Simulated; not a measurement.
Output of an unnamed-code run (abridged):

```
WARN dft: RAYON_NUM_THREADS=1 ignored (pool sized by the plan → 1); use --threads N
Pseudopotentials: kind: paw
Pseudopotential: Y, paw, valence charge 11
Pseudopotential: Mg, paw, valence charge 10
Pseudopotential: Ni, paw, valence charge 18
Crystal: 6 atoms, lattice volume = 84.409 Å³
Basis set: ecut = 420 eV, 1639 PW (Γ), exchange–correlation on 72×72×72 points (8 copies of the dense FFT grid, shifted against one another)
Bands: 61, of which v1, the nominal top of the filled ones, is band 47 counted from 1 (46 counted from 0)
Symmetry: 6 space group operations
Space group: R3m (ITA 160), of the structure as read, at distance tolerance 4.4e-5 Å
Magnetic group: BNS 160.65 (UNI 1295), of the structure as read, at distance tolerance 4.4e-5 Å
k-points: 13 of 64 (time reversal used)
PAW frozen core: Y, regenerated for the run's functional, and the local potential with it
PAW frozen core: Mg, regenerated for the run's functional, and the local potential with it
PAW frozen core: Ni, regenerated for the run's functional, and the local potential with it
Initial density: superposition of atomic densities (chi_scale 0.1, normalization cell, long waves kept (reshape's long-wave potential 0.00 eV rms))
Starting moments: Σ|m| = 8 μB on 4 of 6 sites
Initial wavefunctions: pseudopotential atomic-orbital guess
Eigensolver: davidson
Functional: x = pbesol(κ = 0.804, μ = 0.12345679012345678), c = pbesol(β = 0.046)
SCF iter   1: F=—  HF=-28931.858899 eV  |F-HF|=—  |Δ(HF+E_count)|=         —  Δρ=2.16e-1 (↑2.16e-1 ↓5.85e-2)  dr2=1.75e1  dr2_m=1.35e1  M=2.305 μB ∫|m|=2.779 μB  β_m=0.30  ethr=3.10e-3  ⟨swp⟩=5.7  Hψ=5242  notcnv=0  defer=7
Mixer restart at iter 1: flushing history
all-band conjugate gradients solve this SCF's bands
preconditioner: auto → Kerker (q_TF=auto, 2.773 Å⁻¹)
spin=Collinear: Kerker preconditioning applied to the charge; magnetization (m = ρ↑ − ρ↓) channel mixes plain (no charge-response kernel on spin).
SCF iter   2: F=—  HF=-28925.645679 eV  |F-HF|=—  |Δ(HF+E_count)|=    6.21e0  Δρ=1.40e-1 (↑1.09e-1 ↓1.40e-1)  dr2=8.41e-1  dr2_m=1.18e1  M=1.170 μB ∫|m|=1.685 μB  β_m=0.47  ethr=3.10e-3  ⟨swp⟩=2.9  Hψ=3362  notcnv=0  defer=60
   [... lines left out ...]
SCF iter  13: F=—  HF=-28929.491806 eV  |F-HF|=—  |Δ(HF+E_count)|=   2.60e-7  Δρ=2.52e-5 (↑2.52e-5 ↓2.16e-5)  dr2=1.32e-6  dr2_m=2.06e-8  M=-0.000 μB ∫|m|=0.000 μB  β_m=0.85  ethr=2.11e-9  ⟨swp⟩=1.9  Hψ=1869  notcnv=0  defer=124
SCF iter  14: F=—  HF=-28929.491806 eV  |F-HF|=—  |Δ(HF+E_count)|=   1.24e-7  Δρ=8.21e-6 (↑4.57e-6 ↓8.21e-6)  dr2=7.51e-8  dr2_m=3.07e-9  M=-0.000 μB ∫|m|=0.000 μB  β_m=0.85  ethr=1.42e-9  ⟨swp⟩=2.0  Hψ=2025  notcnv=0  defer=124
SCF iter  15: F=—  HF=-28929.491806 eV  |F-HF|=—  |Δ(HF+E_count)|=   4.75e-9  Δρ=3.57e-6 (↑3.57e-6 ↓2.16e-6)  dr2=2.12e-8  dr2_m=5.75e-10  M=-0.000 μB ∫|m|=0.000 μB  β_m=0.78  ethr=8.07e-11  ⟨swp⟩=2.0  Hψ=2148  notcnv=0  defer=124
SCF iter  16: F=-28929.491806 eV  HF=-28929.491806 eV  |F-HF|=1.19e-8  |Δ(HF+E_count)|=  9.50e-10  Δρ=2.27e-6 (↑2.27e-6 ↓2.09e-6)  dr2=1.33e-8  dr2_m=4.51e-11  M=-0.000 μB ∫|m|=0.000 μB  ethr=2.28e-11  ⟨swp⟩=8.0  Hψ=6530  notcnv=0
SCF 1 converged in 16 iterations: F = -28929.491806 eV  dr2 = 1.33e-8
WARN: the starting moments were not kept: the SCF closed with an absolute magnetisation of 2.2e-5 μB, where they sum to 8 μB in size (4 sites) …
SCF converged after 16 iterations
Magnetization: -0.0000 μB (46.5000 up, 46.5000 down)
Absolute magnetization: 0.0000 μB (∫|ρ↑−ρ↓|, with the PAW one-centre terms)
Spin contamination: 0.0000 ħ² per cell (⟨S²⟩ above its minimum at these occupations)
Per-site moments (μB) at R_I (Å): [(1.3643120173013075e-6, 1.181512593615052), (4.5193917034981525e-7, 1.1895012946118204), (-3.703135680413703e-6, 1.0029416012740848), (-3.707356332875426e-6, 1.0029416012740848), (-3.7073563326904685e-6, [...]
Free energy (F): -28929.491806 eV
Harris-Foulkes:  -28929.491806 eV  (|F-HF|=1.19e-8)
Internal energy: -28929.360037 eV  (E = F + TS)
E sigma→0 (E₀):  -28929.425921 eV
Entropy (-TS):   -0.131768 eV (-21.961 meV/atom)
Fermi energy:    14.435474 eV
--- Per-component energies (eV) ---
  E_band       = -1699.976976
  E_kinetic    = 1521.090141
  E_local      = -18638.927025  (includes V_loc(G=0)·N_el)
  E_nonlocal   = 2694.617424
  E_hartree    = 7790.340550
  E_xc         = -540.992501
  E_vxc        = -676.249554  (∫ρ·V_xc dr)
  E_paw        = -9437.256767  (= ΣΔE_a)
  E_vpaw       = -2181.184083  (= ΣTr[D̂ρ^β])
  E_aug_tail   = 0.001958  (compensation charges beyond the density's cutoff)
  E_ewald      = -12319.230607
  E_core_change = 0.996790  (= ΣΔE_core)
  E_smearing   = -0.131768  (= −TS)
  E_closure    = -0.000000  (closes the sum)
   [... lines left out ...]
  max |Σ_I F_I| component: 3.17e-6 eV/Å
--- Stress (GPa, compression-positive) ---
       -3.176609       0.234586       0.234586
        0.234586      -3.176609       0.234586
        0.234586       0.234586      -3.176609
  P = ⅓ Tr σ = -3.1766 GPa (-31.766 kbar)
  The stress holds the Pulay correction. Without it, at fixed plane waves, as pw.x and ABINIT print it: P = -3.2037 GPa
--- Band table (eV; the first three rows and the last of 26) ---
  k-point 0 ↑: bands = ["-88.1630", "-88.1385", "-88.1385", "-88.1276", "-60.3595", "-48.9036", "-48.7574", "-48.7574", "-48.7514", "-48.6772", "-48.6772", "-48.6318", "-48.6318", "-48.6288", "-48.6148", "-48.5965", "-48.5965", "-27.3114", [...]
  k-point 1 ↑: bands = ["-88.1602", "-88.1411", "-88.1385", "-88.1279", "-60.3595", "-48.8852", "-48.7602", "-48.7505", "-48.7460", "-48.6739", "-48.6730", "-48.6457", "-48.6363", "-48.6323", "-48.6212", "-48.6040", "-48.5969", "-27.3128", [...]
  k-point 2 ↑: bands = ["-88.1561", "-88.1449", "-88.1385", "-88.1281", "-60.3595", "-48.8624", "-48.7661", "-48.7430", "-48.7402", "-48.6729", "-48.6605", "-48.6536", "-48.6526", "-48.6418", "-48.6247", "-48.6109", "-48.5971", "-27.3154", [...]
  k-point 12 ↓: bands = ["-88.1588", "-88.1385", "-88.1385", "-88.1318", "-60.3595", "-48.8636", "-48.7601", "-48.7469", "-48.7469", "-48.6654", "-48.6654", "-48.6610", "-48.6332", "-48.6332", "-48.6176", "-48.6176", "-48.6148", "-27.3207", [...]
```

The structure:

```
CELL_PARAMETERS angstrom
      0.00000     3.48165     3.48165
      3.48165     0.00000     3.48165
      3.48165     3.48165     0.00000
ATOMIC_POSITIONS crystal
  Y  0.00415 0.00415 0.00415
  Mg 0.25000 0.25000 0.25000
  Ni 0.62345 0.62345 0.62345
  Ni 0.12965 0.62345 0.62345
  Ni 0.62345 0.62345 0.12965
  Ni 0.62345 0.12965 0.62345
```
Moments meant for the start (each program seeds them in its own way; μB, in the order of the atoms Y Mg Ni Ni Ni Ni): 0.0 0.0 2.0 2.0 2.0 2.0.

Q: What input produced this log?

A: Other spellings and defaults could give the same log, and not every line can be read from it. The input that was run (DFT, PBEsol, plane waves, default PAW files made with PBE):

Unnamed-code input:
```yaml
# YMgNi4
crystal:
  lattice:
    - [0.000000, 3.481654, 3.481654]
    - [3.481654, 0.000000, 3.481654]
    - [3.481654, 3.481654, 0.000000]
  atoms:
    - { symbol: Y, position: [0.004146, 0.004146, 0.004146] }
    - { symbol: Mg, position: [0.250000, 0.250000, 0.250000] }
    - { symbol: Ni, position: [0.623450, 0.623450, 0.623450], spin: 2.0 }
    - { symbol: Ni, position: [0.129650, 0.623450, 0.623450], spin: 2.0 }
    - { symbol: Ni, position: [0.623450, 0.623450, 0.129650], spin: 2.0 }
    - { symbol: Ni, position: [0.623450, 0.129650, 0.623450], spin: 2.0 }
basis:
  ecutwfc: 420.0 eV
kpoints:
  mp_grid:
    grid: [4, 4, 4]
hamiltonian:
  xc: pbesol
  pseudopotentials:
    kind: paw
magnetization:
  spin_polarized: true
scf:
  occupations:
    method: fermi_dirac
    width: 0.1 eV
output:
  forces: true
  eigenvalues: true
  stress: true
```

The starting cell comes from a database of computed structures (which also holds hypothetical and non-ambient phases and stackings), without a prior relaxation at this level. Its lattice was rescaled by up to half a per cent. One atom was moved a little off its site on purpose. The starting moments vanished: the run ended non-magnetic, which need not be the lowest state. The program warned that a starting moment was not kept. With a pressure of about -3 GPa the cell is away from its equilibrium volume at this level. The unnamed code's pressure includes its estimate of the finite-basis (Pulay) stress.

The unnamed code is an electronic-structure program.
